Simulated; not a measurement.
## A computed series for PbTiO3: response to strain

The parent structure is PbTiO$_{3}$ (space group P4mm, No. 99).

```xyz
5
Lattice="3.8426 0.0000 0.0000 0.0000 3.8426 0.0000 0.0000 0.0000 4.4859" Properties=species:S:1:pos:R:3 pbc="T T T"
Ti     1.9213     1.9213     2.1310
Pb     0.0000     0.0000     0.1057
O      1.9213     1.9213     3.8721
O      1.9213     0.0000     1.6692
O      0.0000     1.9213     1.6692
```

Cartesian axes are those of the cell as printed.

Strains are applied to the cell and any free atomic positions relax; under biaxial strain the out-of-plane vector relaxes too; under stress the whole cell relaxes.

Computed with r2SCAN/PAW, spin-orbit coupling left out, earlier PAW set.

Notes on the quantities. energy relative to the base: free energy F; pressure: mean of the normal stresses, compression positive.

```csv
variant,energy relative to the base,width of the top valence band,pressure,largest internal atomic displacement
base,0 meV/atom,1.60 eV,0.00 GPa,–
"biaxial strain +1.67 %, plane normal [001], relaxed out of plane",–,1.50 eV,-1.37 GPa,–
isotropic strain −5.06 %,+128 meV/atom,2.15 eV,25.52 GPa,0.156 Å
isotropic strain +2.31 %,+19 meV/atom,1.41 eV,-5.87 GPa,0.088 Å
isotropic strain +5.26 %,+84 meV/atom,1.26 eV,-10.22 GPa,0.210 Å
isotropic strain +5.83 %,+101 meV/atom,1.23 eV,-10.79 GPa,0.233 Å
uniaxial strain ε_yy = −1.13 %,+1.2 meV/atom,–,1.52 GPa,0.011 Å
tensor shear ε_xz = −2.40 %,+5.0 meV/atom,–,0.32 GPa,0.073 Å
"uniaxial stress, 5 GPa tension along z",+28 meV/atom,1.31 eV,–,–
```

Spin-orbit coupling, missing from the scalar runs, can matter with Pb. The levels and masses belong to the bands next to the band gap. Beyond what the load breaks, stability against distortions was not tested. The final runs are not spin-polarised. Under uniaxial stress, 5 GPa tension along z the cell changed shape so far that it is another structure.
